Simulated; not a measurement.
# Energy of cotunnite ZrO2 (model structure) less that of ZrO2 (space group No. 14), by level of theory

No measured value is used here.

```tsv
level (code)	value (meV/atom)
LDA	42
PBE	?
PBEsol	68
r²SCAN	89
```

What belongs in the gaps?


- PBE, value (meV/atom): 115

Each level is taken at its own relaxed cell. The program's density-functional and Hartree–Fock values are scalar-relativistic unless marked +SOC, with PAW data made under PBE.

A model structure was made by putting elements into a prototype or built by hand; it is no filed structure, need not be a known phase, and can be a saddle point held by its symmetry.
